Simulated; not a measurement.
Consider this model of amorphous Zr$_{20}$O$_{41}$Li$_{2}$.

```
Li2Zr20O41
1.0
    9.52081     0.02547     0.01129
    0.02547     9.04123     0.40842
    0.01129     0.40842     9.01042
Zr O Li
20 41 2
Direct
  0.89433   0.23505   0.61761
  0.03681   0.90108   0.73056
  0.72917   0.24705   0.02909
  0.39356   0.08483   0.83069
  0.33988   0.75149   0.64785
  0.69423   0.85446   0.68924
  0.36463   0.60086   0.32110
  0.21798   0.93097   0.22323
  0.05528   0.36387   0.26791
  0.88199   0.00499   0.37019
  0.61749   0.43512   0.71211
  0.98617   0.63066   0.47015
  0.58135   0.93627   0.14038
  0.27651   0.33749   0.60143
  0.70522   0.44420   0.35485
  0.38561   0.27367   0.15343
  0.91142   0.77709   0.07550
  0.07986   0.16483   0.98374
  0.53939   0.10603   0.45998
  0.51897   0.65389   0.97130
  0.60287   0.31402   0.52424
  0.42290   0.50397   0.12306
  0.14652   0.56697   0.31368
  0.87065   0.24329   0.37530
  0.57270   0.60372   0.37074
  0.45384   0.31327   0.78259
  0.36114   0.54280   0.56224
  0.81702   0.48287   0.56607
  0.08844   0.11347   0.24790
  0.85297   0.80089   0.54217
  0.92900   0.31664   0.06314
  0.66857   0.96174   0.34293
  0.28698   0.79939   0.40532
  0.61410   0.28878   0.22738
  0.53807   0.14102   0.01213
  0.99903   0.82631   0.29515
  0.69035   0.74760   0.09776
  0.40226   0.79161   0.14319
  0.66328   0.47432   0.95053
  0.07956   0.92419   0.02427
  0.31839   0.33757   0.35673
  0.41182   0.05979   0.27997
  0.58851   0.65820   0.73147
  0.33980   0.64304   0.85425
  0.19706   0.24773   0.79845
  0.37234   0.14086   0.59562
  0.76386   0.28451   0.79647
  0.50109   0.90436   0.58659
  0.79986   0.03654   0.10928
  0.88932   0.53761   0.27840
  0.06740   0.37370   0.52609
  0.85164   0.83590   0.84428
  0.18895   0.35204   0.08515
  0.96609   0.10890   0.80625
  0.01678   0.04394   0.54551
  0.73804   0.06616   0.58638
  0.54114   0.90263   0.88336
  0.11177   0.70876   0.63451
  0.24740   0.92619   0.76043
  0.28686   0.09089   0.03511
  0.01052   0.62401   0.99094
  0.87917   0.49711   0.93374
  0.19421   0.55079   0.97213
```

Methods: PBE, scalar-relativistic without spin-orbit coupling; r2SCAN, scalar-relativistic without spin-orbit coupling; HSE06, scalar-relativistic without spin-orbit coupling. Neutral PBE cell, which sets geometry, pressure and energy: sampling: a 2×2×2 Γ-centred mesh; Fermi-Dirac width 0.02 eV; no spin polarisation. Exact exchange is cut at the faces of this 9 Å cell, which leaves hybrid gaps a finite-size error.

The cell was made by melting and quenching with the CHGNet potential and then relaxed with DFT. O atoms were pushed apart during the dynamics, to hinder bonds among them. The hot cell started wider than the set density and was brought back towards it in steps. It is the lowest in DFT energy of 2 quenches. It is a model cell: composition and starting density were chosen by hand, and all elements were melted together. No dispersion term was used. Cooling ran many orders faster than in experiment, which tends to leave more defects and strain. Values belong to this one cell and scatter from quench to quench. Volume and shape were free in the relaxation.

Question: Give the pressure and the spacing of the highest filled and lowest empty levels.

Answer: 
```json
{
  "Pressure on a 2×2×2 Γ-centred mesh": "0.01 GPa",
  "Largest force and stress component on that mesh (the relaxation ran on the zone centre alone)": "0.09 eV/Å and 0.1 GPa",
  "Level gap on a 2×2×2 Γ-centred mesh (PBE)": "3.17 eV",
  "Level gap at the zone centre (PBE)": "3.22 eV",
  "Level gap at the zone centre (r2SCAN)": "3.66 eV",
  "Level gap at the zone centre (HSE06)": "4.75 eV",
  "Distance between the nearest levels spread over more than a fifth of the atoms or a third of the atoms of their main element (six at least) (PBE, zone centre)": "3.47 eV"
}
```

Question: At PBE and the zone centre, how localised are the states just below and above the Fermi level (participation number: the atoms over which a state spreads)?

Answer: The highest filled state is spread over 4.4 atoms' worth, largest on O45, with weights by element (charge in smoothed Voronoi cells) O 0.95, Zr 0.05, Li 0.00. The lowest empty state is spread over 28.5 atoms' worth, largest on Zr8, with weights by element (charge in smoothed Voronoi cells) Zr 0.64, O 0.35, Li 0.01.

At PBE the levels at the filled edge of the gap are localised (band-tail or defect states), and the nearest spread-out levels lie 3.5 eV apart at the zone centre.

Cut-offs for bonds: Zr-Zr 3.41 Å, Zr-O 2.80 Å, Zr-Li 3.14 Å, O-O 1.58 Å, O-Li 2.33 Å, Li-Li 2.86 Å. Two cations that share two anions don't count as bonded, nor two that share one unless they lie closer than Zr-Zr 3.32 Å, Zr-Li 3.05 Å, Li-Li 2.78 Å.

Added carriers, by PBE, scalar-relativistic without spin-orbit coupling run with an electronic-structure code on the zone centre alone. Charged cells keep the cell fixed and stand in a uniform background, with no image correction, at a width of 0.01 eV; where the count is odd the moment is locked at 1 μB, unless the neutral cell bore moments. Each starts from the undistorted neutral geometry alone. PBE's self-interaction favours spread-out carriers, so it can miss traps that a hybrid finds.

Question: What happens at PBE when the cell takes an extra electron and the atoms relax?

Answer: Relaxation lowers the charged cell by 0.18 eV. The largest moves are Zr6 0.22 Å, O30 0.17 Å, O43 0.14 Å, Zr2 0.13 Å. The level that holds the added charge spreads over 11.7 atoms' worth, most on Zr4 (weight 0.22): a partly localised carrier. Bonds broken: Zr2-O40. Made neutral again at that geometry, the cell lies +0.42 eV from the neutral start.

Question: What happens at PBE when the cell takes a hole and the atoms relax?

Answer: Relaxation lowers the charged cell by 0.43 eV. The largest moves are O54 0.23 Å, O52 0.19 Å, O26 0.17 Å, O47 0.16 Å. The level that was emptied spreads over 3.1 atoms' worth, most on O45 (weight 0.49): a localised (trapped) carrier, which neighbours of that atom can share. No bond crosses its cut-off with a change of over 0.15 Å (metal-metal contacts aside). Made neutral again at that geometry, the cell lies +0.91 eV from the neutral start.
